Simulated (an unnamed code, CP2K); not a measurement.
An unnamed-code input for a self-consistent single point of TiTe₂ (P1, 3 atoms in the cell) (DFT, LDA (PW92), plane waves, default PAW files made with PBE):

Unnamed-code input:
```yaml
# TiTe2
crystal:
  lattice:
    - [3.824210, 0.000000, 0.000000]
    - [-1.912105, 3.311863, 0.000000]
    - [0.000000, 0.000000, 6.718250]
  atoms:
    - { symbol: Ti, position: [-0.004093, 0.000860, -0.000171] }
    - { symbol: Te, position: [0.668783, 0.330795, 0.749983] }
    - { symbol: Te, position: [0.335310, 0.668345, 0.250188] }
basis:
  ecutwfc: 420.0
kpoints:
  mp_grid: { grid: [6, 6, 3] }
hamiltonian:
  xc: lda
  pseudopotentials: { kind: paw }
scf:
  occupations: { method: gaussian, width: 0.136 }
output:
  forces: true
  eigenvalues: true
  stress: true
```

**Question.** Give the CP2K input for the same structure, mesh, smearing and functional.

**Answer.** One input that does it (others would too):

```
&GLOBAL
  PROJECT tite2
  RUN_TYPE ENERGY_FORCE
  PRINT_LEVEL MEDIUM
&END GLOBAL
&FORCE_EVAL
  METHOD Quickstep
  STRESS_TENSOR ANALYTICAL
  &DFT
    BASIS_SET_FILE_NAME BASIS_MOLOPT
    POTENTIAL_FILE_NAME GTH_POTENTIALS
    &QS
      METHOD GPW
      EPS_DEFAULT 1E-10
    &END QS
    &MGRID
      CUTOFF 600
      REL_CUTOFF 40
      NGRIDS 5
    &END MGRID
    &SCF
      SCF_GUESS ATOMIC
      EPS_SCF 1E-7
      MAX_SCF 100
      ADDED_MOS 5
      &DIAGONALIZATION
        ALGORITHM STANDARD
      &END DIAGONALIZATION
      &MIXING
        METHOD BROYDEN_MIXING
        ALPHA 0.3
        NBUFFER 8
        BETA 1.5
      &END MIXING
      &SMEAR ON
        METHOD GAUSSIAN
        SIGMA [eV] 0.136
      &END SMEAR
    &END SCF
    &KPOINTS
      SCHEME MONKHORST-PACK 6 6 3
      GAMMA_CENTERED T
    &END KPOINTS
    &XC
      &XC_FUNCTIONAL PADE
      &END XC_FUNCTIONAL
    &END XC
    &PRINT
      &MO
        EIGENVALUES T
        OCCUPATION_NUMBERS T
        NDIGITS 8
        FILENAME mo
        &EACH
          QS_SCF 0
        &END EACH
        ADD_LAST NUMERIC
      &END MO
      &MULLIKEN ON
      &END MULLIKEN
    &END PRINT
  &END DFT
  &SUBSYS
    &CELL
      ABC 3.82421000 3.82420999 6.71825000
      ALPHA_BETA_GAMMA 90.00000000 90.00000000 120.00000007
      PERIODIC XYZ
    &END CELL
    &COORD
      SCALED
      Ti      -0.00409300     0.00086000    -0.00017100
      Te       0.66878300     0.33079500     0.74998300
      Te       0.33531000     0.66834500     0.25018800
    &END COORD
    &KIND Ti
      BASIS_SET DZVP-MOLOPT-SR-GTH
      POTENTIAL GTH-PADE-q12
    &END KIND
    &KIND Te
      BASIS_SET DZVP-MOLOPT-SR-GTH
      POTENTIAL GTH-PADE-q6
    &END KIND
  &END SUBSYS
  &PRINT
    &FORCES ON
    &END FORCES
    &STRESS_TENSOR ON
    &END STRESS_TENSOR
  &END PRINT
&END FORCE_EVAL
```

Basis, cutoffs, solver keys and any potentials are the target program's own. This input uses DFT LDA (Pade form), GPW, DZVP-MOLOPT-SR-GTH basis, GTH-PADE potentials (GTH_POTENTIALS). LDA parametrisations can differ slightly between programs.

The starting cell comes from a database of computed structures (which also holds hypothetical and non-ambient phases and stackings), without a prior relaxation at this level. Its atoms were displaced at random from the sites of space group no. 164.
